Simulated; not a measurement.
# Response to strain in SnSe2

Start from SnSe2 in the CdI2 type structure (space group P-3m1, No. 164; layered, stacked along the Cartesian z axis).

```
CELL_PARAMETERS angstrom
      3.84018     0.00000     0.00000
     -1.92009     3.32569     0.00000
      0.00000     0.00000     6.00656
ATOMIC_POSITIONS crystal
  Sn 0.00000 0.00000 0.00000
  Se 0.33333 0.66667 0.26530
  Se 0.66667 0.33333 0.73470
```

Cartesian axes are those of the cell as printed.

Strains are applied to the cell and any free atomic positions relax; under biaxial strain the out-of-plane vector relaxes too.

The values are results of PBE-D3(BJ)/PAW, scalar-relativistic without spin-orbit coupling, not measurements.

Computed cases, in order: biaxial strain −3.00 %, plane normal [001], relaxed out of plane; biaxial strain −2.50 %, plane normal [001], relaxed out of plane; biaxial strain −2.00 %, plane normal [001], relaxed out of plane; biaxial strain −1.50 %, plane normal [001], relaxed out of plane; biaxial strain −1.00 %, plane normal [001], relaxed out of plane; biaxial strain −0.50 %, plane normal [001], relaxed out of plane; the unstrained base; biaxial strain +0.50 %, plane normal [001], relaxed out of plane; biaxial strain +1.00 %, plane normal [001], relaxed out of plane; biaxial strain +1.50 %, plane normal [001], relaxed out of plane; biaxial strain +2.00 %, plane normal [001], relaxed out of plane; biaxial strain +2.50 %, plane normal [001], relaxed out of plane; biaxial strain +3.00 %, plane normal [001], relaxed out of plane.

Question: Between which two neighbouring cases does the band gap open or close?

Answer: Between biaxial strain +2.50 %, plane normal [001], relaxed out of plane (0.10 eV) and biaxial strain +3.00 %, plane normal [001], relaxed out of plane (zero). The whole series: biaxial strain −3.00 %, plane normal [001], relaxed out of plane: 0.43 eV; biaxial strain −2.50 %, plane normal [001], relaxed out of plane: 0.46 eV; biaxial strain −2.00 %, plane normal [001], relaxed out of plane: 0.49 eV; biaxial strain −1.50 %, plane normal [001], relaxed out of plane: 0.49 eV; biaxial strain −1.00 %, plane normal [001], relaxed out of plane: 0.45 eV; biaxial strain −0.50 %, plane normal [001], relaxed out of plane: 0.41 eV; the unstrained base: 0.36 eV; biaxial strain +0.50 %, plane normal [001], relaxed out of plane: 0.31 eV; biaxial strain +1.00 %, plane normal [001], relaxed out of plane: 0.27 eV; biaxial strain +1.50 %, plane normal [001], relaxed out of plane: 0.21 eV; biaxial strain +2.00 %, plane normal [001], relaxed out of plane: 0.16 eV; biaxial strain +2.50 %, plane normal [001], relaxed out of plane: 0.10 eV; biaxial strain +3.00 %, plane normal [001], relaxed out of plane: zero.

No phonon test of stability was made. All final runs are without spin polarisation. PBE tends to underestimate band gaps, so the small gaps under tension and the closure at +3.00 % can be the functional's error rather than a property of the material.
